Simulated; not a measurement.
Start from BeSe in the zinc blende structure (space group F-43m, No. 216; a = 5.178 Å). Axes: x, y, z lie along the cube axes.

Level of theory: PBE (PAW, no SOC).

Modification: a pure shear with ε_xy = ε_yx = 0.0057, atoms relaxed at fixed cell.

Question: Predict the stress tensor and what it implies for the stiffness.

Answer: Stress of the strained cell less that of the base (GPa, compression positive):
```
   0.01   -0.75    0.00
  -0.75    0.01    0.00
   0.00    0.00    0.00
```

Then −Δσ/γ with γ = 2ε = 0.0114 gives relaxed-ion elastic constants: C66 ≈ 66 GPa.

Stability against distortions was not tested.
